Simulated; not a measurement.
Starting structure for a Li slab with (100) faces (11 atoms a cell, 11 planes), at the in-plane lattice given.

```yaml
crystal:
  lattice:
    - [3.49000, 0.00000, 0.00000]
    - [0.00000, 3.49000, 0.00000]
    - [0.00000, 0.00000, 34.50000]
  atoms:
    - { symbol: Li, position: [0.00000, 0.00000, 0.23188] }
    - { symbol: Li, position: [0.50000, 0.50000, 0.28246] }
    - { symbol: Li, position: [0.00000, 0.00000, 0.33304] }
    - { symbol: Li, position: [0.50000, 0.50000, 0.38362] }
    - { symbol: Li, position: [0.00000, 0.00000, 0.43420] }
    - { symbol: Li, position: [0.50000, 0.50000, 0.48478] }
    - { symbol: Li, position: [0.00000, 0.00000, 0.53536] }
    - { symbol: Li, position: [0.50000, 0.50000, 0.58594] }
    - { symbol: Li, position: [0.00000, 0.00000, 0.63652] }
    - { symbol: Li, position: [0.50000, 0.50000, 0.68710] }
    - { symbol: Li, position: [0.00000, 0.00000, 0.73768] }
```

Level of theory: PBE (plane waves to 420 eV, PAW).

Model: 11-atom slab, 9x9x1 mesh, Fermi-Dirac 0.1 eV, dipole correction, all atoms relaxed; start symmetry kept, larger cells not searched; no spin, no spin-orbit, no U.

Problem. Which atoms move most when this structure relaxes, how far, and what energy is gained?

Solution. the energy falls by 0.022 eV. Moves over a fifth of the largest (Å, atoms counted from 1):

```csv
atom,Δx,Δy,Δz
Li2,0.00,0.00,0.34
Li10,0.00,0.00,-0.34
Li1,0.00,0.00,0.33
Li11,0.00,0.00,-0.33
Li3,0.00,0.00,0.23
Li9,0.00,0.00,-0.23
Li4,0.00,0.00,0.15
Li8,0.00,0.00,-0.15
Li5,0.00,0.00,0.08
Li7,0.00,0.00,-0.08
```

These moves aren't surface relaxation alone. The in-plane lattice is held at 3.49 Å, wider than PBE's own for bcc Li, so the whole slab thins: every layer spacing but the outermost shrinks, and the moves add up towards the faces.

Path of the relaxation:

```
step  E − E_final (eV)  largest force component (eV/Å)
----  ----------------  ------------------------------
1                0.022                           0.076
2                0.009                           0.019
3                0.001                           0.017
5                0.000                           0.002
```
